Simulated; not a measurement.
Relaxation of the outer planes of the (111) surface of fcc Cu in its 1x1 cell, outermost plane spacing 2.10 Å in the ideal cut.

These are PBE (plane waves to 420 eV, PAW) values and carry that method's errors.

Slab: 5 atoms, 8.4 Å thick at the start (thin: gaps and levels are the slab's own); k 17x17x1, smearing 0.1 eV, dipole-corrected; all atoms relaxed; symmetry of the start imposed; no spin, no spin-orbit, no U.

| plane | atoms | bulk spacing to the next (Å) | relaxed spacing (Å) | change (%) | rumpling (Å) |
|---|---|---|---|---|---|
| 1 | Cu | 2.096 | 2.074 | -1.0 | 0.00 |
